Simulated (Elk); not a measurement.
A working Elk input for RuPt (P4/mmm, 2 atoms in the cell) (DFT, PBEsol, all-electron FP-LAPW, Elk's shipped species files, default APW+lo basis):

```
tasks
  0

xctype
  22

rgkmax
  7.0

stype
  3

swidth
  0.00367493

avec
    5.1270140590    0.0000000000    0.0000000000
    0.0000000000    5.1270140590    0.0000000000
    0.0000000000    0.0000000000    7.3085157870

atoms
  2   : nspecies
  'Ru.in'   : spfname
  1   : natoms; atposl, bfcmt below
  0.0000000000  0.0000000000  0.0000000000    0.0 0.0 0.0
  'Pt.in'   : spfname
  1   : natoms; atposl, bfcmt below
  0.5000000000  0.5000000000  0.5000000000    0.0 0.0 0.0

ngridk
  9 9 6
```

The run converged in 17 iterations: free energy E − TS -625079.1147 eV; pressure from finite strains at a fixed basis (rough; not comparable with other codes) -15.25 GPa; Fermi level (on the code's own zero) 11.81 eV. Each of these slips is then made, one at a time:

(1)
```diff
-  2   : nspecies
+  3   : nspecies
```

(2)
```diff
 tasks
   0
-
 xctype
```

### Question
How does each altered input end?

### Answer

(1) A count of species one higher than the number of species listed. The program stopped with an error.
```
At line 778 of file readinput.f90
Fortran runtime error: End of file

Error termination. Backtrace:
	at ../../../libgfortran/io/list_read.c:2554

┌─────────────────────────────────┐
│ Elk code version 10.2.4 started │
└─────────────────────────────────┘
```

(2) No blank line behind the list of tasks. The program stopped before any SCF iteration.
```
Error(readinput): error reading tasks
(blank line required after tasks block)
```

The starting cell comes from a database of computed structures (which also holds hypothetical and non-ambient phases and stackings), without a prior relaxation at this level. Its lattice was rescaled by a random factor within 2.5 % of one. Spin polarisation is off. Values depend on the basis (sphere radii, cutoffs, local orbitals), which need not be converged.

Left out of this page: 1 run of the series stopped by limits of time or memory; 2 runs of the series outside the window shown, repeating another row's setting, or not comparable.
